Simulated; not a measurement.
composition GaSi15, cell Ga4Si60, held well above this temperature first, at a temperature that wasn't checked against the liquidus, so perhaps supercooled [in the run: it was liquid; mean temperature 1409 K (target 1500 K); density 2.65 g/cm³; mean pressure -0.8 GPa against a target of 0; one k-point, which a denser mesh shifts by 0.1 GPa in pressure and 0.10 eV/Å in forces]. The solute's share, one atom in sixteen, is far above doping levels in devices. Bonds are counted up to Ga-Ga 3.62 Å, Ga-Si 3.30 Å, Si-Si 3.10 Å.

What distribution of Ga-Ga-Si angles does PBE give?

mean 99°, standard deviation 33°. Only four Ga atoms were followed, for 7.1 ps, so the small bumps from bin to bin are sampling noise.
(angle (°), p (1/°)): (1.5, 0.0000); (4.5, 0.0000); (7.5, 0.0000); (10.5, 0.0000); (13.5, 0.0000); (16.5, 0.0000); (19.5, 0.0000); (22.5, 0.0000); (25.5, 0.0000); (28.5, 0.0000); (31.5, 0.0000); (34.5, 0.0000); (37.5, 0.0003); (40.5, 0.0005); (43.5, 0.0030); (46.5, 0.0047); (49.5, 0.0100); (52.5, 0.0104); (55.5, 0.0112); (58.5, 0.0113); (61.5, 0.0087); (64.5, 0.0084); (67.5, 0.0092); (70.5, 0.0092); (73.5, 0.0083); (76.5, 0.0075); (79.5, 0.0098); (82.5, 0.0092); (85.5, 0.0106); (88.5, 0.0117); (91.5, 0.0116); (94.5, 0.0090); (97.5, 0.0097); (100.5, 0.0085); (103.5, 0.0108); (106.5, 0.0099); (109.5, 0.0088); (112.5, 0.0109); (115.5, 0.0084); (118.5, 0.0072); (121.5, 0.0081); (124.5, 0.0067); (127.5, 0.0069); (130.5, 0.0063); (133.5, 0.0059); (136.5, 0.0081); (139.5, 0.0074); (142.5, 0.0063); (145.5, 0.0067); (148.5, 0.0063); (151.5, 0.0055); (154.5, 0.0042); (157.5, 0.0040); (160.5, 0.0022); (163.5, 0.0031); (166.5, 0.0027); (169.5, 0.0021); (172.5, 0.0010); (175.5, 0.0005); (178.5, 0.0006)
